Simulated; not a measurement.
Take BeS in the zinc blende structure (space group F-43m, No. 216) as the base.

```xyz
2
Lattice="0.0000 2.4190 2.4190 2.4190 0.0000 2.4190 2.4190 2.4190 0.0000" Properties=species:S:1:pos:R:3 pbc="T T T"
Be     0.0000     0.0000     0.0000
S      1.2095     1.2095     1.2095
```

Calculations: PBEsol, no SOC.

Base values:

| Item | Value |
|---|---|
| Gap character | indirect, Γ → X |
| Smallest direct gap | 5.54 eV |

It is then changed as follows: every lattice vector is stretched by 0.50 %; the atoms relax in the strained cell.

Q: What does the calculation give for the gap character after the change?

A: The gap character remains indirect, Γ → X.

Q: What happens to the smallest direct gap?

A: The smallest direct gap shrinks by 0.027 eV (5.54 eV → 5.52 eV).

Stability against distortions was not tested.
